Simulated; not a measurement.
The parent structure is Mg2Si (space group Fm-3m, No. 225; a = 6.3379 Å). Axes: x, y, z lie along the cube axes.

The values are results of plane-wave PAW DFT at the r2SCAN level (unnamed code 500 eV), no SOC, not measurements.

A first run, uniaxial strain ε_zz = +1.50 %, gives secant values C11 ≈ 120 GPa and C12 ≈ 22 GPa from its stress. A second run applies isotropic strain −0.74 %.

Question: What does linear elasticity predict for the bulk modulus −ΔP/(ΔV/V₀) in the second run, and what does the run give?

Answer: Linear elasticity: (C11 + 2 C12)/3 = 55 GPa. The run gives 61 GPa; any difference comes from nonlinear terms at these strains and numerical noise.

No phonon test of stability was made.
